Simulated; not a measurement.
Start of a relaxation of BP 24R (hccchhch) (a stacking that need not occur in nature):

```
CELL_PARAMETERS angstrom
      3.21624     0.00000     0.00000
     -1.60812     2.78535     0.00000
      0.00000     0.00000    63.02527
ATOMIC_POSITIONS crystal
  B  0.00000 0.00000 0.00000
  P  0.00000 0.00000 0.03125
  B  0.66667 0.33333 0.04167
  P  0.66667 0.33333 0.07292
  B  0.33333 0.66667 0.08333
  P  0.33333 0.66667 0.11458
  B  0.00000 0.00000 0.12500
  P  0.00000 0.00000 0.15625
  B  0.66667 0.33333 0.16667
  P  0.66667 0.33333 0.19792
  B  0.00000 0.00000 0.20833
  P  0.00000 0.00000 0.23958
  B  0.66667 0.33333 0.25000
  P  0.66667 0.33333 0.28125
  B  0.33333 0.66667 0.29167
  P  0.33333 0.66667 0.32292
  B  0.66667 0.33333 0.33333
  P  0.66667 0.33333 0.36458
  B  0.33333 0.66667 0.37500
  P  0.33333 0.66667 0.40625
  B  0.00000 0.00000 0.41667
  P  0.00000 0.00000 0.44792
  B  0.66667 0.33333 0.45833
  P  0.66667 0.33333 0.48958
  B  0.33333 0.66667 0.50000
  P  0.33333 0.66667 0.53125
  B  0.66667 0.33333 0.54167
  P  0.66667 0.33333 0.57292
  B  0.33333 0.66667 0.58333
  P  0.33333 0.66667 0.61458
  B  0.00000 0.00000 0.62500
  P  0.00000 0.00000 0.65625
  B  0.33333 0.66667 0.66667
  P  0.33333 0.66667 0.69792
  B  0.00000 0.00000 0.70833
  P  0.00000 0.00000 0.73958
  B  0.66667 0.33333 0.75000
  P  0.66667 0.33333 0.78125
  B  0.33333 0.66667 0.79167
  P  0.33333 0.66667 0.82292
  B  0.00000 0.00000 0.83333
  P  0.00000 0.00000 0.86458
  B  0.33333 0.66667 0.87500
  P  0.33333 0.66667 0.90625
  B  0.00000 0.00000 0.91667
  P  0.00000 0.00000 0.94792
  B  0.66667 0.33333 0.95833
  P  0.66667 0.33333 0.98958
```

Calculation: PBE (plane waves to 420 eV, PAW). Scalar-relativistic, without spin–orbit coupling. Its k-point mesh 9×9×1, Fermi–Dirac width 0.01 eV.

Held fixed: nothing of the cell; free forces relaxed under 0.01 eV/Å.

### Question
What does it relax into, and how much energy is released?

### Answer
The energy falls by 0.049 eV, and the end has space group R3m, which the start had and the run cannot lower.

```
CELL_PARAMETERS angstrom
      3.20761     0.00000     0.00000
     -1.60380     2.77787     0.00000
      0.00000     0.00000    63.33187
ATOMIC_POSITIONS crystal
  B  0.00000 0.00000 0.00013
  P  0.00000 0.00000 0.03151
  B  0.66667 0.33333 0.04197
  P  0.66667 0.33333 0.07303
  B  0.33333 0.66667 0.08341
  P  0.33333 0.66667 0.11450
  B  0.00000 0.00000 0.12489
  P  0.00000 0.00000 0.15596
  B  0.66667 0.33333 0.16638
  P  0.66667 0.33333 0.19778
  B  0.00000 0.00000 0.20828
  P  0.00000 0.00000 0.23965
  B  0.66667 0.33333 0.25012
  P  0.66667 0.33333 0.28115
  B  0.33333 0.66667 0.29157
  P  0.33333 0.66667 0.32297
  B  0.66667 0.33333 0.33346
  P  0.66667 0.33333 0.36484
  B  0.33333 0.66667 0.37531
  P  0.33333 0.66667 0.40636
  B  0.00000 0.00000 0.41675
  P  0.00000 0.00000 0.44784
  B  0.66667 0.33333 0.45823
  P  0.66667 0.33333 0.48930
  B  0.33333 0.66667 0.49972
  P  0.33333 0.66667 0.53112
  B  0.66667 0.33333 0.54161
  P  0.66667 0.33333 0.57299
  B  0.33333 0.66667 0.58346
  P  0.33333 0.66667 0.61449
  B  0.00000 0.00000 0.62491
  P  0.00000 0.00000 0.65630
  B  0.33333 0.66667 0.66680
  P  0.33333 0.66667 0.69818
  B  0.00000 0.00000 0.70864
  P  0.00000 0.00000 0.73970
  B  0.66667 0.33333 0.75008
  P  0.66667 0.33333 0.78117
  B  0.33333 0.66667 0.79156
  P  0.33333 0.66667 0.82263
  B  0.00000 0.00000 0.83305
  P  0.00000 0.00000 0.86445
  B  0.33333 0.66667 0.87495
  P  0.33333 0.66667 0.90632
  B  0.00000 0.00000 0.91679
  P  0.00000 0.00000 0.94782
  B  0.66667 0.33333 0.95824
  P  0.66667 0.33333 0.98964
```
